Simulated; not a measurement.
Starting structure for Cu on the 1x1 (100) surface of beta Ga2O3 (cut with top plane Ga + 2 O), one in a 1x1 cell, started at the site 'top O'.

Host crystal: beta Ga2O3, with a band gap (PBE, scalar-relativistic without spin-orbit coupling).

```yaml
crystal:
  lattice:
    - [3.08342, 0.00000, 0.00000]
    - [0.00000, 5.87726, 0.00000]
    - [0.00000, 0.00000, 29.50000]
  atoms:
    - { symbol: O, position: [0.50000, 0.71473, 0.32740] }
    - { symbol: O, position: [0.50000, 0.28361, 0.32800] }
    - { symbol: Ga, position: [0.00000, 0.49961, 0.33711] }
    - { symbol: Ga, position: [0.50000, 0.99844, 0.35756] }
    - { symbol: O, position: [0.00000, 0.99641, 0.39383] }
    - { symbol: O, position: [0.00000, 0.50340, 0.40229] }
    - { symbol: Ga, position: [0.50000, 0.49755, 0.43713] }
    - { symbol: Ga, position: [0.00000, 0.01015, 0.46104] }
    - { symbol: O, position: [0.50000, 0.21809, 0.46594] }
    - { symbol: O, position: [0.50000, 0.77578, 0.46860] }
    - { symbol: O, position: [0.00000, 0.97675, 0.53140] }
    - { symbol: O, position: [0.00000, 0.53445, 0.53406] }
    - { symbol: Ga, position: [0.50000, 0.74239, 0.53896] }
    - { symbol: Ga, position: [0.00000, 0.25499, 0.56287] }
    - { symbol: O, position: [0.50000, 0.24913, 0.59771] }
    - { symbol: O, position: [0.50000, 0.75613, 0.60617] }
    - { symbol: Ga, position: [0.00000, 0.75409, 0.64244] }
    - { symbol: Ga, position: [0.50000, 0.25292, 0.66289] }
    - { symbol: O, position: [0.00000, 0.46892, 0.67200] }
    - { symbol: O, position: [0.00000, 0.03780, 0.67260] }
    - { symbol: Cu, position: [0.00000, 0.03780, 0.74107] }
```

Method: PBE (plane waves to 420 eV, PAW).

Set-up: 21 atoms, 10.2 Å thick at the start under the adsorbate (thin: gaps and levels are the slab's own); mesh 6x4x1; 0.01 eV smearing; dipole correction on; 10 atoms held, the rest relaxed; start symmetry kept, larger cells not searched; spin-polarised, no spin-orbit, no U, no dispersion correction. Held atoms (counted from 1): 1, 2, 3, 4, 5, 6, 7, 8, 9, 10.

Q: Which atoms move most when this structure relaxes, how far, and what energy is gained?

A: the energy falls by 0.091 eV. The run ends with a moment of 0.0 μB a cell, a value that depends on the mesh. At the end it is bonded to 2 Ga + O. In PBE it is, or lies within 0.03 eV of, the lowest of the starts that converged. Moves over a fifth of the largest (Å, atoms counted from 1):

```csv
atom,Δx,Δy,Δz
Cu21,0.00,0.39,0.02
Ga18,0.00,0.06,0.07
```

Path of the relaxation:

| step | E − E_final (eV) | largest force component (eV/Å) |
|---|---|---|
| 1 | 0.091 | 1.049 |
| 2 | 0.036 | 0.520 |
| 3 | 0.012 | 0.108 |
| 4 | 0.007 | 0.107 |
| 5 | 0.002 | 0.032 |
| 6 | 0.001 | 0.029 |
| 7 | 0.000 | 0.016 |
